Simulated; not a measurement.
A geometry from early in the relaxation of a constructed model of the (110) surface of bcc W, a pseudomorphic layer of Ga in the host's stacking (bottom of the slab: a bare face, its two planes held).

```xyz
7
Lattice="2.7577 0.0000 0.0000 -0.9192 2.6000 0.0000 0.0000 0.0000 30.0000" Properties=species:S:1:pos:R:3 pbc="T T T"
W      0.9192     1.3000     8.1233
W      0.0000     0.0000    10.3749
W      0.9192     1.3000    12.6265
W      0.0000     0.0000    14.8781
W      0.9192     1.3000    17.1298
W      0.0000     0.0000    19.3814
Ga     0.9192     1.3000    21.8768
```

Set-up: 7 atoms, 13.8 Å thick at the start with caps and adatoms (thin: gaps and levels are the slab's own); mesh 14x14x1; 0.1 eV smearing; dipole correction on; one frame; start symmetry kept, larger cells not searched; no spin, no spin-orbit, no U.

Which of the free atoms feel forces over three tenths of the largest in PBE, and what are they? Held atoms (counted from 1): 1, 2.



| atom | Fx (eV/Å) | Fy | Fz |
|---|---|---|---|
| Ga7 | 0.00 | 0.00 | -0.45 |
| W5 | 0.00 | 0.00 | 0.32 |
